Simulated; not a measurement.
Band offset of GaP/GaAs (001) on GaP by the potential line-up, from a (001) superlattice of 6 double layers of GaP and 6 of GaAs (both in the zinc blende type), in-plane lattice that of GaP; the cell holds Ga12P6As6. Offsets are the edge of GaAs less that of GaP.

Values marked by level come from PBE (plane waves to 420 eV, PAW); r2SCAN (plane waves to 500 eV, PAW); HSE06 (plane waves to 420 eV, PAW); HSE06 with spin-orbit coupling (plane waves to 420 eV, PAW). Geometries and values that name no level are of the first. Values not marked SOC have no spin–orbit coupling; PBE gaps are too small against experiment. Its k-point mesh 8×8×1, Fermi–Dirac width 0.01 eV. HSE06 ran on meshes of its own (4×4×1, 5×5×4, 4×4×3); its edges and gaps are taken over the mesh and over extra points off it, mostly where PBE has its edges.

```
quantity (eV)                                          GaP   GaAs
---------------------------------------------------  -----  -----
valence edge over the bulk's mean potential (HSE06)  2.932  1.722
conduction edge over the same (HSE06)                5.257  2.943
```

In the superlattice the mean electrostatic potential energy in GaAs lies +1.807 eV against that in GaP (PBE).

Problem. Work out the offsets and the type of alignment.

Solution. Valence: 1.722 − (2.932) + (+1.807) = +0.60 eV. Conduction: 2.943 − (5.257) + (+1.807) = -0.51 eV. The junction is type I (straddling).
